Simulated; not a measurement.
An unnamed-code run: Ba with a change (tensor shear ε_xy = +1.71 %); PBE (unnamed code; PAW; 420 eV plane waves; without spin-orbit coupling).

Input:

Unnamed-code input:
```yaml
crystal:
  lattice:
    - [-2.4691075776, 2.4691075776, 2.5120638698]
    - [2.4691075776, -2.4691075776, 2.5120638698]
    - [2.555020162, 2.555020162, -2.5120638698]
  atoms:
    - { symbol: Ba, position: [0, 0, 0] }
basis: { ecutwfc: 420, ecutrho_ratio: 4, xc_grid: 2, fft_grid_basis: typed }
kpoints: { mp_grid: { grid: [19, 19, 19] } }
hamiltonian:
  xc: pbe
  dispersion: none
  pseudopotentials: { kind: paw }
scf: { occupations: { method: fermi_dirac, width: 0.1 }, convergence: { dr2_threshold: 0.0000000001 } }
relax: { f_tol: 0.005, max_steps: 50 }
output: { forces: true, stress: true }
checkpoint: { write: state.ck, write_every: 1000 }
```

Output:

```
Relaxation: its limit of steps is 50 (relax.max_steps)
WARN dft: RAYON_NUM_THREADS=1 ignored (pool sized by the plan → 1); use --threads N
Pseudopotentials: kind: paw
Pseudopotential: Ba, paw, valence charge 10
Functional definition: PBE
Crystal: 1 atoms, lattice volume = 63.391 Å³
Basis set: ecut = 420 eV, 1231 PW (Γ), exchange–correlation on 60×60×60 points (8 copies of the dense FFT grid, shifted against one another)
Bands: 9, of which v1, the nominal top of the filled ones, is band 5 counted from 1 (4 counted from 0)
Symmetry: 8 space group operations
Space group: Fmmm (ITA 69), of the structure as read, at distance tolerance 4.0e-5 Å
k-points: 1000 of 6859
Initial density: superposition of atomic densities (neutral atoms: chi_scale 0, normalization atom), corrected by the library's trained network
Initial wavefunctions: pseudopotential atomic-orbital guess
Eigensolver: davidson
Functional: x = pbe(κ = 0.804, μ = 0.2195149727645171), c = pbe(β = 0.06672455060314922)
SCF iter   1: F=—  HF=-5949.559110 eV  |F-HF|=—  |Δ(HF+E_count)|=         —  Δρ=9.57e-4  dr2=8.58e-4  ethr=1.77e-3  ⟨swp⟩=7.7  Hψ=90100  notcnv=0
all-band conjugate gradients solve this SCF's bands
preconditioner: auto → Kerker (q_TF=auto, 2.005 Å⁻¹)
SCF iter   2: F=—  HF=-5949.559134 eV  |F-HF|=—  |Δ(HF+E_count)|=   2.42e-5  Δρ=6.70e-4  dr2=4.39e-4  ethr=8.58e-6  ⟨swp⟩=2.3  Hψ=20309  notcnv=0
SCF iter   3: F=—  HF=-5949.559150 eV  |F-HF|=—  |Δ(HF+E_count)|=   1.61e-5  Δρ=1.09e-4  dr2=9.01e-6  ethr=4.39e-6  ⟨swp⟩=3.0  Hψ=14064  notcnv=0
SCF iter   4: F=—  HF=-5949.559152 eV  |F-HF|=—  |Δ(HF+E_count)|=   1.90e-6  Δρ=5.12e-5  dr2=8.90e-7  ethr=9.01e-8  ⟨swp⟩=2.3  Hψ=14555  notcnv=0
SCF iter   5: F=—  HF=-5949.559153 eV  |F-HF|=—  |Δ(HF+E_count)|=   8.59e-7  Δρ=6.87e-6  dr2=3.20e-8  ethr=8.90e-9  ⟨swp⟩=2.0  Hψ=13100  notcnv=0
SCF iter   6: F=—  HF=-5949.559153 eV  |F-HF|=—  |Δ(HF+E_count)|=   2.00e-8  Δρ=1.33e-6  dr2=1.27e-9  ethr=3.20e-10  ⟨swp⟩=3.0  Hψ=14970  notcnv=0
SCF iter   7: F=-5949.559153 eV  HF=-5949.559153 eV  |F-HF|=7.55e-11  |Δ(HF+E_count)|=   1.53e-9  Δρ=3.34e-7  dr2=7.12e-11  ethr=1.00e-12  ⟨swp⟩=5.0  Hψ=34082  notcnv=0
SCF 1 converged in 7 iterations: F = -5949.559153 eV  dr2 = 7.12e-11
relax step   1: F+E_penalty+E_count = -5949.55915306 eV  Δ(F+E_penalty+E_count) = +0.000e0 eV  max|allowed force component| = 0.000e0 eV/Å  Δτ_max = 0.0000 Å  (7 SCF iters, accepted)
SCF converged after 7 iterations
Free energy (F): -5949.559153 eV
Harris-Foulkes:  -5949.559153 eV  (|F-HF|=7.55e-11)
Internal energy: -5949.514147 eV  (E = F + TS)
E sigma→0 (E₀):  -5949.536650 eV
Entropy (-TS):   -0.045006 eV (-45.006 meV/atom)
Fermi energy:    5.799619 eV
--- Per-component energies (eV) ---
  E_band       = -85.421848
  E_kinetic    = 166.375696
  E_local      = -378.744417  (includes V_loc(G=0)·N_el)
  E_nonlocal   = 57.087027
  E_hartree    = 119.580981
  E_xc         = -166.481856
  E_vxc        = -133.538115  (∫ρ·V_xc dr)
  E_paw        = -5225.822887  (= ΣΔE_a)
  E_vpaw       = -35.764006  (= ΣTr[D̂ρ^β])
  E_aug_tail   = -0.000002  (compensation charges beyond the density's cutoff)
  E_ewald      = -521.508690
  E_smearing   = -0.045006  (= −TS)
  E_closure    = 0.000000  (closes the sum)
  Σ components = -5949.559153   (vs F -5949.559153, Δ=0.00e0)
  [band-id]    e_kinetic+e_local+e_nonlocal+2·e_hartree+e_vxc+e_vpaw+e_augmentation_tail = -85.421854   (vs E_band -85.421848, Δ=-6.32e-6)
--- Forces (eV/Å), atoms counted from 1 ---
  atom   1  Ba    -0.00000000     0.00000000     0.00000000
  max |Σ_I F_I| component: 6.16e-33 eV/Å
--- Stress (GPa, compression-positive) ---
       -0.000996      -0.347733       0.000000
       -0.347733      -0.000996      -0.000000
        0.000000      -0.000000       0.017236
  P = ⅓ Tr σ = 0.0051 GPa (0.051 kbar)
  The stress holds the Pulay correction. Without it, at fixed plane waves, as pw.x and ABINIT print it: P = 0.0037 GPa
  The stress includes an estimate of the error left by incomplete SCF convergence (largest component -0.0000 GPa).
--- Band table ---
  band table: none
--- Relaxed structure (1 steps of the walk, 1 accepted, 0 SCFs on fresh bases) ---
  F+E_penalty+E_count = -5949.55915306 eV   max|allowed force component| = 0.000e0 eV/Å
  atoms:
    - { symbol: Ba, position: [0.0, 0.0, 0.0] }
```

The cells carry an imposed strain or load. No phonon test of stability was made. The cell was made from Ba in the bcc (W type) structure (space group Im-3m, No. 229) by this change: tensor shear ε_xy = +1.71 %.
